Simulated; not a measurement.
```
CELL_PARAMETERS angstrom
     14.50000     0.00000     0.00000
      0.00000    15.00000     0.00000
      0.00000     0.00000     5.37537
ATOMIC_POSITIONS crystal
  Zn 0.40225 0.44544 0.01351
  O  0.38722 0.43706 0.36249
  Zn 0.40225 0.55456 0.51351
  O  0.38722 0.56294 0.86249
  Zn 0.50000 0.39089 0.51351
  O  0.50000 0.37412 0.86248
  Zn 0.50000 0.60911 0.01351
  O  0.50000 0.62588 0.36248
  Zn 0.59775 0.44544 0.01351
  O  0.61278 0.43706 0.36249
  Zn 0.59775 0.55456 0.51351
  O  0.61278 0.56294 0.86249
```

Levels: PBE (plane waves to 420 eV, PAW); r2SCAN (plane waves to 500 eV, PAW); HSE06 run with an electronic-structure code. Unmarked values and the geometry are of the first. Mesh 1×1×6. No spin polarisation, so a magnetic state wasn't tested. It repeats along c; a and b span vacuum. A model structure. Only distortions within the start's symmetry and period were free. HSE06 ran on a 1×1×4 mesh and at PBE's edge points.

Say what this body is, and give its properties.

Bare wurtzite ZnO nanowire along [0001], 12 atoms a period. An idealised model, cut from the bulk lattice.
```
Item                                                                     Result
---------------------------------------------------------  --------------------
largest distance between nuclei across the axis                          3.78 Å
energy over the bulk wurtzite ZnO                                 +445 meV/atom
PBE gap                                                    2.00 eV, direct at Γ
electron mass along the axis (PBE)                                      0.37 mₑ
hole mass along the axis (PBE)                                          0.49 mₑ
valence and conduction edges under the vacuum level (PBE)      5.99 and 3.99 eV
r2SCAN gap at this geometry                                             2.40 eV
HSE06 gap at this geometry                                              3.56 eV
```
